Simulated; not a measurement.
## LaN in the zinc blende structure (space group F-43m, No. 216; a hypothetical phase, not in the database extracts checked)

LaN is modelled in the cubic space group F-43m (No. 216), the zinc blende structure, Pearson symbol cF8. Conventional cell: a = 5.5465 Å, b = 5.5465 Å, c = 5.5465 Å, α = 90.00°, β = 90.00°, γ = 90.00°. N on 4c is coordinated by 4 La at 2.402 Å (tetrahedral). La on 4a sees 4 N at 2.402 Å (tetrahedral). (Neighbours: up to the widest gap in distance over summed covalent radii, below 1.35, at either atom; cation-cation and far metal-metal contacts left out.)
(The calculation used a cell of 2 atoms; values per cell refer to that cell.)

Computed with Kohn–Sham DFT with the PBEsol functional, run with PAW and 420 eV plane waves, no spin-orbit coupling. Settings: 10×10×10 k-points, 0.05 eV Fermi–Dirac smearing.

The volume per atom is 21.33 Å³ and the density is 5.95 g/cm³. The band gap is 1.07 eV, indirect, X → Γ. The electron mass comes out as 0.39 mₑ, the hole mass at X (degenerate bands) is 0.79 mₑ along [100], perpendicular to the Γ–X axis of this valley ([001]), and 0.56 mₑ along that axis, and the total energy is -3271.159 eV/atom (σ→0; compares only within this code and set-up).

Masses are band curvatures over ±0.01 Å⁻¹ around the edge. Stability against distortions was not tested.
